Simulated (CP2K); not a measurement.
Refining one setting for CaHCl (P4/nmm, 6 atoms in the cell)

```xyz
6
Lattice="3.8440 0.0000 0.0000 0.0000 3.8440 0.0000 0.0000 0.0000 6.8370" Properties=species:S:1:pos:R:3 pbc="T T T"
Cl     1.9220     0.0000     4.4406
Cl     0.0000     1.9220     2.3964
H      0.0000     0.0000     0.0000
H      1.9220     1.9220     0.0000
Ca     1.9220     0.0000     1.3325
Ca     0.0000     1.9220     5.5045
```

Computed with PBEsol, GPW, DZVP-MOLOPT-SR-GTH basis, GTH-PBE potentials (GTH_POTENTIALS) in CP2K.

The starting cell comes from a database of published, mostly measured structures (it also holds non-ambient and calculated ones), without a prior relaxation at this level. Values carry the incompleteness of an atom-centred basis. The potentials were made for another functional than the one used.

Held fixed: CUTOFF = 500 Ry; REL_CUTOFF = 40 Ry; SMEAR/METHOD = FERMI_DIRAC; ELECTRONIC_TEMPERATURE = 1578.21 K; XC_FUNCTIONAL = PBE:PBESOL; Cl/BASIS_SET = DZVP-MOLOPT-SR-GTH; Cl/POTENTIAL = GTH-PBE-q7; H/BASIS_SET = DZVP-MOLOPT-SR-GTH; H/POTENTIAL = GTH-PBE-q1; Ca/BASIS_SET = DZVP-MOLOPT-SR-GTH; Ca/POTENTIAL = GTH-PBE-q10; METHOD = GPW; EPS_DEFAULT = 1e-11; NGRIDS = 5; SCF_GUESS = ATOMIC; EPS_SCF = 1e-06; MAX_SCF = 100; ADDED_MOS = 7. Moved along with it: GAMMA_CENTERED.

ΔF is the free energy per atom less that of the last row (MONKHORST-PACK 14 14 8).

```tsv
KPOINTS/SCHEME	ΔF (meV/atom)	pressure (GPa)	largest force (eV/Å)	gap on the mesh (eV)	k-points	iterations
default	687.9	7.59	0.926	–	1	18
MONKHORST-PACK 2 2 1	43.7	-1.18	0.334	4.077	4	15
MONKHORST-PACK 2 2 2	28.6	-1.79	0.047	3.754	8	15
MONKHORST-PACK 3 3 2	1.94	-2.19	0.054	3.717	10	15
MONKHORST-PACK 4 4 3	0.21	-2.23	0.068	3.805	26	15
MONKHORST-PACK 5 5 3	0.03	-2.23	0.069	3.805	38	15
MONKHORST-PACK 6 6 4	0.00	-2.23	0.069	3.714	76	15
MONKHORST-PACK 7 7 4	0.00	-2.23	0.069	3.714	99	15
MONKHORST-PACK 8 8 5	0.00	-2.23	0.069	3.748	162	15
MONKHORST-PACK 10 10 6	0.00	-2.23	0.069	3.714	304	15
MONKHORST-PACK 11 11 7	0.00	-2.23	0.069	3.732	424	15
MONKHORST-PACK 14 14 8	0.00	-2.23	0.069	3.714	788	15
```

Largest force within 0.01 eV/Å of the last row: from KPOINTS/SCHEME = MONKHORST-PACK 4 4 3 on; the one before it is off by 0.015 eV/Å. The value it settles on is 0.069 eV/Å at this level of theory and with the other settings as held.

Pressure within 0.1 GPa of the last row: from KPOINTS/SCHEME = MONKHORST-PACK 3 3 2 on; the one before it is off by 0.44 GPa. The value it settles on is -2.23 GPa at this level of theory and with the other settings as held.

Gaps are taken between levels on the mesh.
